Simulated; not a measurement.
Start of a relaxation of arsenene on arsenene (facing atoms over hollows or bridges; arsenene a predicted or substrate-bound sheet, here free):

```
CELL_PARAMETERS angstrom
      3.57185     0.00000     0.00000
     -1.78592     3.09331     0.00000
      0.00000     0.00000    24.15000
ATOMIC_POSITIONS crystal
  As 0.33333 0.66667 0.37267
  As 0.66666 0.33333 0.43064
  As 0.00000 0.00000 0.56936
  As 0.33333 0.66667 0.62733
```

Method: PBE (plane waves to 420 eV, PAW). Scalar-relativistic, without spin–orbit coupling. Its k-point mesh 9×9×1, Fermi–Dirac width 0.01 eV. A dipole correction is on.

Without a dispersion term the force test is met over a range of spacings. Held fixed: the whole cell; free forces relaxed under 0.012 eV/Å.

Task: What does it relax into, and how much energy is released?

Result: The energy falls by 0.029 eV, and the end has space group P-3m1, which the start had and the run cannot lower; the largest move of an atom within the cell is 0.608 Å (As3).

```
CELL_PARAMETERS angstrom
      3.57185     0.00000     0.00000
     -1.78592     3.09331     0.00000
      0.00000     0.00000    24.15000
ATOMIC_POSITIONS crystal
  As 0.33333 0.66667 0.34752
  As 0.66667 0.33333 0.40548
  As 0.00000 0.00000 0.59452
  As 0.33333 0.66667 0.65248
```
